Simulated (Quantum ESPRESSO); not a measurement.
## A self-consistent single point of NiGePd (P4/nmm, 6 atoms in the cell) with Quantum ESPRESSO

Method: PBEsol, GBRV 1.5 ultrasoft (PBESOL) pseudopotentials (plane waves; Quantum ESPRESSO).

Input as run:

```fortran
&CONTROL
 calculation = 'scf'
 prefix = 'NiGePd'
 outdir = './work'
 pseudo_dir = './'
 tprnfor = .true.
 tstress = .true.
/
&SYSTEM
 ibrav = 0
 celldm(1) = 6.93002443
 nat = 6
 ntyp = 3
 ecutwfc = 50
 ecutrho = 400
 occupations = 'smearing'
 smearing = 'gaussian'
 degauss = 0.0073499
/
&ELECTRONS
 conv_thr = 1e-10
 mixing_beta = 0.5
/
ATOMIC_SPECIES
Ni    58.6934  ni_pbesol_v1.4.uspp.F.UPF
Ge    72.6300  ge_pbesol_v1.4.uspp.F.UPF
Pd   106.4200  pd_pbesol_v1.4.uspp.F.UPF
CELL_PARAMETERS {alat}
   1.00000000     0.00000000     0.00000000
   0.00000000     1.00000000     0.00000000
   0.00000000     0.00000000     1.72222733
ATOMIC_POSITIONS {angstrom}
Ni    1.83360550    1.83360550    0.00000000
Ni    0.00000000    0.00000000    0.00000000
Ge    1.83360550    0.00000000    1.54111128
Ge    0.00000000    1.83360550    4.77465972
Pd    1.83360550    0.00000000    4.04051450
Pd    0.00000000    1.83360550    2.27525650
K_POINTS {automatic}
6 6 4  0 0 0
```

Output (repeated stretches shortened):

```
     Message from routine setup:
     using ibrav=0 with symmetry is DISCOURAGED, use correct ibrav instead
     G-vector sticks info
     --------------------
     sticks:   dense  smooth     PW     G-vecs:    dense   smooth      PW
     Sum        1533     761    233                77375    27309    4461

     bravais-lattice index     =            0
     lattice parameter (alat)  =       6.9300  a.u.
     unit-cell volume          =     573.1849 (a.u.)^3
     number of atoms/cell      =            6
     number of atomic types    =            3
     number of electrons       =        96.00
     number of Kohn-Sham states=           58
     kinetic-energy cutoff     =      50.0000  Ry
     charge density cutoff     =     400.0000  Ry
     scf convergence threshold =      1.0E-10
     mixing beta               =       0.5000
     number of iterations used =            8  plain     mixing
     Exchange-correlation= SLA  PW   PSX  PSC
                           (   1   4  10   8   0   0   0)

     crystal axes: (cart. coord. in units of alat)
               a(1) = (   1.000000   0.000000   0.000000 )
               a(2) = (   0.000000   1.000000   0.000000 )
               a(3) = (   0.000000   0.000000   1.722227 )

     reciprocal axes: (cart. coord. in units 2 pi/alat)
               b(1) = (  1.000000  0.000000  0.000000 )
               b(2) = (  0.000000  1.000000  0.000000 )
               b(3) = (  0.000000  0.000000  0.580643 )

     ./ni_pbesol_v1.4.uspp.F.UPF
     Pseudo is Ultrasoft + core correction, Zval = 18.0
     Using radial grid of  865 points,  6 beta functions with:
     Q(r) pseudized with 10 coefficients,  rinner =    0.980   0.980   0.980
                                                       0.980   0.980

     ./ge_pbesol_v1.4.uspp.F.UPF
     Pseudo is Ultrasoft + core correction, Zval = 14.0
     Using radial grid of  873 points,  6 beta functions with:
     Q(r) pseudized with  8 coefficients,  rinner =    1.400   1.400   1.400
                                                       1.400   1.400

     ./pd_pbesol_v1.4.uspp.F.UPF
     Pseudo is Ultrasoft + core correction, Zval = 16.0
     Using radial grid of  887 points,  6 beta functions with:
     Q(r) pseudized with  8 coefficients,  rinner =    1.130   1.130   1.130
                                                       1.130   1.130

     atomic species   valence    mass     pseudopotential
     Ni               18.00    58.69340     Ni( 1.00)
     Ge               14.00    72.63000     Ge( 1.00)
     Pd               16.00   106.42000     Pd( 1.00)

     16 Sym. Ops., with inversion, found ( 8 have fractional translation)

   Cartesian axes

     site n.     atom                  positions (alat units)
         1        Ni     tau(   1) = (   0.5000000   0.5000000   0.0000000  )
         2        Ni     tau(   2) = (   0.0000000   0.0000000   0.0000000  )
         3        Ge     tau(   3) = (   0.5000000   0.0000000   0.4202407  )
         4        Ge     tau(   4) = (   0.0000000   0.5000000   1.3019866  )
         5        Pd     tau(   5) = (   0.5000000   0.0000000   1.1017949  )
         6        Pd     tau(   6) = (   0.0000000   0.5000000   0.6204324  )

     number of k points=    30  Gaussian smearing, width (Ry)=  0.0073
                       cart. coord. in units 2pi/alat
        k(    1) = (   0.0000000   0.0000000   0.0000000), wk =   0.0138889
        k(    2) = (   0.0000000   0.0000000   0.1451609), wk =   0.0277778
        k(    3) = (   0.0000000   0.0000000  -0.2903217), wk =   0.0138889
   [... 27 lines left out ...]

     Dense  grid:    77375 G-vectors     FFT dimensions: (  48,  48,  75)

     Smooth grid:    27309 G-vectors     FFT dimensions: (  32,  32,  54)

     Initial potential from superposition of free atoms

     starting charge      90.9984, renormalised to      96.0000

     negative rho (up, down):  1.499E-01 0.000E+00

     Self-consistent Calculation

     iteration #  1     ecut=    50.00 Ry     beta= 0.50
     Davidson diagonalization with overlap
     ethr =  1.00E-02,  avg # of iterations =  3.1

     negative rho (up, down):  1.406E-01 0.000E+00

     total energy              =   -1475.63566958 Ry
     estimated scf accuracy    <      62.62999237 Ry

     iteration #  2     ecut=    50.00 Ry     beta= 0.50
     Davidson diagonalization with overlap
     ethr =  1.00E-02,  avg # of iterations =  5.7

     negative rho (up, down):  1.458E-01 0.000E+00

     total energy              =   -1475.66835281 Ry
     estimated scf accuracy    <     363.53460410 Ry

     iteration #  3     ecut=    50.00 Ry     beta= 0.50
     Davidson diagonalization with overlap
     ethr =  1.00E-02,  avg # of iterations =  6.1

     negative rho (up, down):  1.488E-01 0.000E+00

     total energy              =   -1507.90238660 Ry
     estimated scf accuracy    <      26.25171274 Ry

   [... 10 blocks of this kind left out ...]

     iteration # 14     ecut=    50.00 Ry     beta= 0.50
     Davidson diagonalization with overlap
     ethr =  5.58E-11,  avg # of iterations =  3.1

     negative rho (up, down):  1.484E-01 0.000E+00

     total energy              =   -1510.04950694 Ry
     estimated scf accuracy    <          1.4E-09 Ry

     iteration # 15     ecut=    50.00 Ry     beta= 0.50
     Davidson diagonalization with overlap
     ethr =  1.43E-12,  avg # of iterations =  2.6

     negative rho (up, down):  1.484E-01 0.000E+00

     End of self-consistent calculation

          k = 0.0000 0.0000 0.0000 (  3387 PWs)   bands (ev):

   -86.7972 -86.7839 -47.3865 -47.3865 -47.3711 -47.3565 -47.3173 -47.3173
   -34.4089 -34.3833 -34.3303 -34.3303 -34.3012 -34.3012  -8.5128  -8.5080
    -8.4986  -8.4957  -8.4942  -8.4942  -8.4935  -8.4913  -8.4909  -8.4909
   [... 5 lines left out ...]

          k = 0.0000 0.0000 0.1452 (  3419 PWs)   bands (ev):

   -86.7972 -86.7839 -47.3866 -47.3866 -47.3711 -47.3565 -47.3173 -47.3173
   -34.4088 -34.3834 -34.3303 -34.3303 -34.3012 -34.3012  -8.5124  -8.5085
    -8.4982  -8.4961  -8.4938  -8.4938  -8.4932  -8.4914  -8.4914  -8.4913
   [... 5 lines left out ...]

   [... 28 blocks of this kind left out ...]

     the Fermi energy is    16.2980 ev

!    total energy              =   -1510.04950694 Ry
     estimated scf accuracy    <          9.6E-11 Ry
     smearing contrib. (-TS)   =      -0.00033006 Ry
     internal energy E=F+TS    =   -1510.04917688 Ry

     The total energy is F=E-TS. E is the sum of the following terms:
     one-electron contribution =    -799.45616218 Ry
     hartree contribution      =     477.87474797 Ry
     xc contribution           =    -248.22850353 Ry
     ewald contribution        =    -940.23925913 Ry

     convergence has been achieved in  15 iterations

     negative rho (up, down):  1.484E-01 0.000E+00

     Forces acting on atoms (cartesian axes, Ry/au):

     atom    1 type  1   force =     0.00000000    0.00000000    0.00000000
     atom    2 type  1   force =     0.00000000    0.00000000    0.00000000
     atom    3 type  2   force =     0.00000000    0.00000000   -0.00064401
     atom    4 type  2   force =     0.00000000    0.00000000    0.00064401
     atom    5 type  3   force =     0.00000000    0.00000000    0.00074273
     atom    6 type  3   force =     0.00000000    0.00000000   -0.00074273

     Total force =     0.001390     Total SCF correction =     0.000028

     negative rho (up, down):  1.484E-01 0.000E+00
          total   stress  (Ry/bohr**3)                   (kbar)     P=     -101.96
  -0.00067682   0.00000000   0.00000000          -99.56        0.00        0.00
   0.00000000  -0.00067682   0.00000000            0.00      -99.56        0.00
   0.00000000   0.00000000  -0.00072562            0.00        0.00     -106.74

   JOB DONE.
```

The run converged in 15 iterations.

The starting cell comes from a database of computed structures (which also holds hypothetical and non-ambient phases and stackings), without a prior relaxation at this level. Its lattice was rescaled by a random factor within 2.5 % of one. Spin polarisation is off. With a pressure of about -10 GPa the cell is away from its equilibrium volume at this level.

Cost on one core of a shared machine: roughly 3 min.
